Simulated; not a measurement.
Cell and atoms of amorphous Ge₁₂Sb₁₂Te₃₀C₆:

```
CGe2Sb2Te5
1.0
   12.55475    -0.69071     0.08424
   -0.69071    11.00574    -0.01311
    0.08424    -0.01311    12.37473
Ge Sb Te C
12 12 30 6
Direct
  0.32863   0.91854   0.22988
  0.94355   0.70768   0.51971
  0.52538   0.42693   0.24024
  0.32203   0.03404   0.79773
  0.70857   0.36378   0.06427
  0.03486   0.96797   0.32695
  0.75992   0.51609   0.39114
  0.40239   0.89064   0.57665
  0.39538   0.31193   0.93365
  0.67190   0.62825   0.18027
  0.50373   0.20552   0.32450
  0.69304   0.73768   0.70000
  0.53823   0.63105   0.45632
  0.92743   0.01315   0.76905
  0.82292   0.35305   0.79737
  0.76410   0.06993   0.48097
  0.52630   0.54876   0.96074
  0.16985   0.65903   0.70904
  0.86165   0.73358   0.09197
  0.48849   0.18802   0.68318
  0.69408   0.01121   0.10876
  0.25307   0.25601   0.24700
  0.22148   0.25870   0.69324
  0.98413   0.32354   0.40392
  0.53814   0.90719   0.41066
  0.69311   0.78040   0.94142
  0.07914   0.27004   0.87462
  0.45575   0.93406   0.92259
  0.99351   0.08165   0.52670
  0.20669   0.41325   0.42530
  0.36051   0.57203   0.24729
  0.73667   0.23681   0.24230
  0.45670   0.34858   0.49990
  0.80818   0.89060   0.28522
  0.70561   0.00311   0.70133
  0.40365   0.11443   0.08452
  0.32688   0.49899   0.71667
  0.21784   0.40982   0.01676
  0.99540   0.49265   0.62237
  0.50619   0.75179   0.14045
  0.64937   0.19582   0.91819
  0.03145   0.17898   0.20673
  0.91654   0.75399   0.73900
  0.17181   0.72424   0.96460
  0.23179   0.75663   0.49932
  0.74845   0.33132   0.53718
  0.14014   0.96634   0.90659
  0.63788   0.47831   0.76020
  0.47285   0.75144   0.73797
  0.93787   0.54147   0.27946
  0.13234   0.78880   0.18565
  0.89539   0.47675   0.99623
  0.26277   0.05505   0.39592
  0.90069   0.02785   0.00715
  0.60751   0.47857   0.09888
  0.69408   0.67826   0.54510
  0.37216   0.03434   0.64919
  0.78367   0.64803   0.50163
  0.35239   0.21666   0.79955
  0.62636   0.55144   0.32448
```

The numbers are results of PBE-D3(BJ), scalar-relativistic without spin-orbit coupling, PAW (unnamed code default set, large-core Te) (plane waves to 420 eV), not measurements. Neutral PBE cell, which sets pressure and energy at the relaxed geometry: sampling: a 2×2×2 Γ-centred mesh; Fermi-Dirac width 0.05 eV; no spin polarisation.

Preparation: random packing, a CHGNet melt and quench, and a DFT relaxation. The hot cell started wider than the set density and was brought back towards it in steps. It is the lowest in DFT energy of 3 quenches. It is a model cell: composition and starting density were chosen by hand, and all elements were melted together. The geometry includes D3(BJ) dispersion. Its density started from a set value of 5.72 and ended at 6.07 g/cm³. The quench (nominally 150 K/ps over its main leg) was far faster than any real one, so the model tends to hold more defects than a real film. One small periodic cell is one sample of the glass; other quenches scatter about these values. Volume and shape were free in the relaxation.

Problem. Give the pressure and the spacing of the highest filled and lowest empty levels.

Solution. 
| Quantity | Result |
|---|---|
| Pressure on a 2×2×2 Γ-centred mesh | 0.8 kbar |
| Largest force and stress component on that mesh (the relaxation ran on one k-point at (1/4, 1/4, 1/4)) | 0.19 eV/Å and 0.3 GPa |
| Gap on a 2×2×2 Γ-centred mesh (PBE) | within the smearing (under twice its width) |

Problem. At PBE and the zone centre, how localised are the states just below and above the Fermi level (participation number: the atoms over which a state spreads)?

Solution. The highest filled state is spread over 36.6 atoms' worth, largest on Te28, with weights by element (charge in smoothed Voronoi cells) Te 0.63, Sb 0.14, Ge 0.14. The lowest empty state is spread over 26.8 atoms' worth, largest on Ge12, with weights by element (charge in smoothed Voronoi cells) Te 0.56, Ge 0.19, Sb 0.14.

On the 2×2×2 mesh the levels at the Fermi energy are partly filled, though at the zone centre alone the filled and empty states lie 0.33 eV apart. A closed spacing in one fast-quenched cell at PBE doesn't show the material to be a metal.

Bonds are counted up to Ge-Ge 2.85 Å, Ge-Sb 3.11 Å, Ge-Te 3.18 Å, Ge-C 2.30 Å, Sb-Sb 3.34 Å, Sb-Te 3.42 Å, Sb-C 2.50 Å, Te-Te 3.31 Å, Te-C 2.57 Å, C-C 1.58 Å.

A PBE run started with 1 μB on atoms that lack a bond or may hold spare charge lost its moments; other starts weren't tried.
